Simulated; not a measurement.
Pressure series in CdGeAs2

Base system: CdGeAs₂ in the chalcopyrite structure (space group I-42d, No. 122).

```yaml
crystal:
  lattice:
    - [-3.02366, 3.02366, 5.74486]
    - [3.02366, -3.02366, 5.74486]
    - [3.02366, 3.02366, -5.74486]
  atoms:
    - { symbol: Cd, position: [0.75000, 0.25000, 0.50000] }
    - { symbol: Cd, position: [0.00000, 0.00000, 0.00000] }
    - { symbol: Ge, position: [0.25000, 0.75000, 0.50000] }
    - { symbol: Ge, position: [0.50000, 0.50000, 0.00000] }
    - { symbol: As, position: [0.15172, 0.12500, 0.52672] }
    - { symbol: As, position: [0.59828, 0.62500, 0.47328] }
    - { symbol: As, position: [0.37500, 0.84828, 0.97328] }
    - { symbol: As, position: [0.87500, 0.40172, 0.02672] }
```

Cell and atoms are relaxed at each pressure.

Levels (PAW): PBE (420 eV, no spin-orbit coupling); r2SCAN (500 eV, no spin-orbit coupling).

The base cell above is that of PBE; each level relaxes its own structures.

```csv
case,"c/a ratio, PBE","c/a ratio, r2SCAN"
pressure 0.9 GPa,1.898,1.887
pressure 2.1 GPa,1.895,1.884
pressure 4.5 GPa,1.888,1.877
pressure 9 GPa,1.874,1.863
pressure 15 GPa,1.843,1.837
```

PBE lies above r2SCAN in every row, by 0.005 to 0.011. They put the cases in the same order.

Load acts through the strain it causes; cell and atoms are relaxed under it. No phonon test of stability was made. No other phases were tried under pressure.
